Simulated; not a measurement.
Input and output of a self-consistent single point for SiO2 (P3_221, 9 atoms in the cell) (unnamed code)

Computed with PBE, PAW files (plane waves; the unnamed code).

This input was run:

Unnamed-code input:
```yaml
crystal:
  lattice:
    - [5.028658, 0.000000, 0.000000]
    - [-2.514329, 4.354945, 0.000000]
    - [0.000000, 0.000000, 5.555471]
  atoms:
    - { symbol: Si, position_ang: [-1.178717, 2.041598, 1.851822] }
    - { symbol: Si, position_ang: [1.335612, 2.313347, 0.000000] }
    - { symbol: Si, position_ang: [2.357435, 0.000000, 3.703649] }
    - { symbol: O, position_ang: [-1.112239, 3.185381, 3.043398] }
    - { symbol: O, position_ang: [0.311827, 1.799028, 1.191576] }
    - { symbol: O, position_ang: [0.800411, 3.725481, 4.895220] }
    - { symbol: O, position_ang: [3.314740, 0.629464, 2.512073] }
    - { symbol: O, position_ang: [1.402090, 1.169564, 4.363895] }
    - { symbol: O, position_ang: [2.826156, 2.555917, 0.660251] }
basis:
  ecutwfc: 420.0
kpoints:
  mp_grid:
    grid: [5, 5, 4]
hamiltonian:
  xc: pbe
  pseudopotentials:
    paw: { folder: ./paw }
    kind: paw
scf:
  occupations:
    method: gaussian
    width: 0.01
output:
  forces: true
  eigenvalues: true
  stress: true
```

Output (repeated stretches shortened):

```
WARN the atoms were moved onto the symmetric positions of the space group found under crystal.symmetry.tolerance 1.0e-5 (fractional …
WARN dft: RAYON_NUM_THREADS=1 ignored (pool sized by the plan → 1); use --threads N
Pseudopotentials: kind: paw
Pseudopotential: Si, paw, valence charge 4
Pseudopotential: O, paw, valence charge 6
Crystal: 9 atoms, lattice volume = 121.662 Å³
Basis set: ecut = 420 eV, 2425 PW (Γ), exchange–correlation on 72×72×80 points (8 copies of the dense FFT grid, shifted against one another)
Bands: 33, of which v1, the nominal top of the filled ones, is band 24 counted from 1 (23 counted from 0)
Symmetry: 6 space group operations
Space group: P3221 (ITA 154), of the structure as read, at distance tolerance 5.0e-5 Å
k-points: 17 of 100 (time reversal used)
Initial density: superposition of atomic densities (chi_scale 0.1, normalization cell, long waves kept (reshape's long-wave potential 0.02 eV rms))
Initial wavefunctions: pseudopotential atomic-orbital guess
Eigensolver: davidson
Functional: x = pbe(κ = 0.804, μ = 0.2195149727645171), c = pbe(β = 0.06672455060314922)
SCF iter   1: F=—  HF=-5326.676200 eV  |F-HF|=—  |Δ(HF+E_count)|=         —  Δρ=1.23e-1  dr2=1.69e1  ethr=3.10e-3  ⟨swp⟩=7.0  Hψ=2872  notcnv=0
all-band conjugate gradients solve this SCF's bands
preconditioner: auto → Resta (q_TF=auto, 2.337 Å⁻¹)
SCF iter   2: F=—  HF=-5322.163970 eV  |F-HF|=—  |Δ(HF+E_count)|=    4.51e0  Δρ=4.28e-2  dr2=8.79e-1  ethr=3.10e-3  ⟨swp⟩=4.0  Hψ=1477  notcnv=0  defer=41
SCF iter   3: F=—  HF=-5322.124230 eV  |F-HF|=—  |Δ(HF+E_count)|=   3.97e-2  Δρ=2.13e-2  dr2=2.89e-1  ethr=1.83e-3  ⟨swp⟩=2.0  Hψ=742  notcnv=0  defer=41
SCF iter   4: F=—  HF=-5322.151722 eV  |F-HF|=—  |Δ(HF+E_count)|=   2.75e-2  Δρ=1.67e-3  dr2=2.86e-3  ethr=6.02e-4  ⟨swp⟩=3.0  Hψ=943  notcnv=0  defer=41
SCF iter   5: F=—  HF=-5322.155755 eV  |F-HF|=—  |Δ(HF+E_count)|=   4.03e-3  Δρ=6.15e-4  dr2=3.55e-4  ethr=5.96e-6  ⟨swp⟩=3.2  Hψ=1164  notcnv=0  defer=41
SCF iter   6: F=—  HF=-5322.155876 eV  |F-HF|=—  |Δ(HF+E_count)|=   1.21e-4  Δρ=8.10e-5  dr2=9.33e-6  ethr=7.40e-7  ⟨swp⟩=2.0  Hψ=938  notcnv=0  defer=41
SCF iter   7: F=—  HF=-5322.155865 eV  |F-HF|=—  |Δ(HF+E_count)|=   1.03e-5  Δρ=1.13e-5  dr2=1.26e-7  ethr=1.94e-8  ⟨swp⟩=2.0  Hψ=1039  notcnv=0  defer=41
SCF iter   8: F=-5322.155866 eV  HF=-5322.155866 eV  |F-HF|=4.06e-9  |Δ(HF+E_count)|=   2.95e-7  Δρ=2.94e-6  dr2=9.84e-9  ethr=2.08e-10  ⟨swp⟩=15.0  Hψ=3367  notcnv=0
SCF 1 converged in 8 iterations: F = -5322.155866 eV  dr2 = 9.84e-9
SCF converged after 8 iterations
Free energy (F): -5322.155866 eV
Harris-Foulkes:  -5322.155866 eV  (|F-HF|=4.06e-9)
Internal energy: -5322.155866 eV  (E = F + TS)
E sigma→0 (E₀):  -5322.155866 eV
Fermi energy:    4.581595 eV
--- Per-component energies (eV) ---
  E_band       = -228.906922
  E_kinetic    = 1155.904454
  E_local      = -2984.175870  (includes V_loc(G=0)·N_el)
  E_nonlocal   = 376.716828
  E_hartree    = 1093.628363
  E_xc         = -600.059873
  E_vxc        = -693.103102  (∫ρ·V_xc dr)
  E_paw        = -2516.215713  (= ΣΔE_a)
  E_vpaw       = -271.508521  (= ΣTr[D̂ρ^β])
  E_aug_tail   = 0.004945  (compensation charges beyond the density's cutoff)
  E_ewald      = -1847.958999
  E_smearing   = -0.000000  (= −TS)
  E_closure    = -0.000000  (closes the sum)
  Σ components = -5322.155866   (vs F -5322.155866, Δ=0.00e0)
--- Forces (eV/Å), atoms counted from 1 ---
  atom   1  Si    -0.04331058     0.07501613     0.00000000
  atom   2  Si    -0.04331058    -0.07501613     0.00000000
  atom   3  Si     0.08662117    -0.00000000     0.00000000
  atom   4  O      0.35346661     0.07106001    -0.18491024
  atom   5  O     -0.23827307     0.27058106    -0.18491024
  atom   6  O     -0.11519353    -0.34164106    -0.18491024
  atom   7  O     -0.11519353     0.34164106     0.18491024
  atom   8  O      0.35346661    -0.07106001     0.18491024
  atom   9  O     -0.23827307    -0.27058106     0.18491024
  max |Σ_I F_I| component: 1.11e-16 eV/Å
--- Stress (GPa, compression-positive) ---
       -6.339993       0.000000       0.000000
        0.000000      -6.339993       0.000000
        0.000000       0.000000      -6.753829
  P = ⅓ Tr σ = -6.4779 GPa (-64.779 kbar)
  The stress holds the Pulay correction. Without it, at fixed plane waves, as pw.x and ABINIT print it: P = -6.8231 GPa
--- Band table (eV; the first three rows and the last of 17) ---
  k-point 0: bands = ["-17.1402", "-15.7620", "-15.7620", "-15.1671", "-15.1484", "-15.1484", "-6.1862", "-6.1862", "-3.3320", "-3.3259", "-3.1328", "-3.1328", "-0.8022", "-0.8022", "-0.5972", "-0.4221", "0.5167", "0.5167", "0.5414", "0.9482", [...]
  k-point 1: bands = ["-17.0302", "-16.2631", "-15.3551", "-15.1666", "-15.1590", "-15.1365", "-6.9440", "-5.1777", "-3.5699", "-3.4003", "-3.3853", "-2.7862", "-0.8878", "-0.5901", "-0.5489", "-0.2363", "0.2687", "0.4099", "0.5096", "0.5198", [...]
  k-point 2: bands = ["-16.7187", "-16.7187", "-15.1949", "-15.1646", "-15.1646", "-15.1310", "-7.2275", "-4.2107", "-4.2107", "-3.4832", "-3.4832", "-2.6040", "-0.6650", "-0.6650", "-0.5268", "0.0648", "0.0648", "0.1906", "0.1906", "0.4940", [...]
  k-point 16: bands = ["-16.6248", "-16.1633", "-15.8940", "-15.2446", "-15.1972", "-15.1887", "-5.9695", "-5.3676", "-4.4532", "-3.1194", "-3.0052", "-2.8937", "-1.1582", "-0.9064", "-0.5285", "-0.0077", "0.0660", "0.2695", "0.8797", "0.9219", [...]
```

The run converged in 8 iterations.

The starting cell comes from a database of computed structures (which also holds hypothetical and non-ambient phases and stackings), without a prior relaxation at this level. Its lattice was rescaled by a random factor within 2.5 % of one. The pressure of about -6 GPa holds for the atoms fixed at these positions, where forces remain on them. Relaxing them would change it, so it doesn't by itself tell how far the cell is from its equilibrium volume. The unnamed code's pressure includes its estimate of the finite-basis (Pulay) stress.
